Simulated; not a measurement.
# By hand: energy change on adding O to slab B from O2 (gas)

We look at the energy change on adding O to slab B from O2 (gas). Reaction: cell B + 1/2 O2 (gas) → cell A. The sign is products less reactants.

A: a slab of TiAl (P4/mmm) cut along (101), 29 atoms, rectangular cell of 4.96 × 5.65 Å (28.0 Å²), symmetry Pm within 0.02 Å, 15.0 Å thick under 16 Å of vacuum, in-plane vectors held at the crystal's; planes from bottom to top: Ti2Al2 × 7 | O, its two faces unlike (dipole correction applied); added, foreign or displaced atoms, above the top plane: O bound to 1 Al at 1.90 Å and 2 Ti at 1.93 Å; against B it holds O more, on a cell with four atoms a plane. Spin state of A with PBE: run without spin.

B: a slab of TiAl (P4/mmm) cut along (101), 28 atoms, rectangular cell of 4.96 × 5.65 Å (28.0 Å²), symmetry P2/m within 0.02 Å, 14.1 Å thick under 16 Å of vacuum, in-plane vectors held at the crystal's; planes from bottom to top: Ti2Al2 × 7; all atoms within 0.5 Å of the crystal's sites, so no reconstruction; spin state with PBE: run without spin.

Method: PAW, neutral cells at 0 K with nuclei at rest, on structures from PBE. The program runs with its default PAW set. Other levels take these structures. The lattices are those relaxed with PBE, so at other levels the solids can be strained, which adds to the spread. Larger cells are relaxed from a start prepared with the learned potential CHGNet till forces fall under 0.03 eV/Å, which some starts already meet. A dispersion term (D3(BJ), or D4 for r2SCAN) was computed beside these levels and is taken off wherever the name lacks it. Cell A has symmetry Pm within 0.02 Å and got no random move, so less symmetric positions, which may lie lower, weren't tried.

Total energies of the cells in eV, at zero smearing width. They compare only within one column; the weights balance every element.

| cell | atoms | weight | PBE | r2SCAN+D4 |
|---|---|---|---|---|
| A: TiAl(101) slab with O | 29 | +1 | -43095.71601 | -43206.70575 |
| B: TiAl(101) slab | 28 | −1 | -42525.75273 | -42635.30069 |
| O2 (gas) | 2 | −1/2 | -1129.93688 | -1131.96199 |

PBE: (-43095.71601) − (-42525.75273) − 1/2 × (-1129.93688) = -4.995 eV.

r2SCAN+D4: (-43206.70575) − (-42635.30069) − 1/2 × (-1131.96199) = -5.424 eV.

What follows from the PBE value: Per mole of the reaction as written, -4.995 eV × 96.485 = -481.9 kJ.
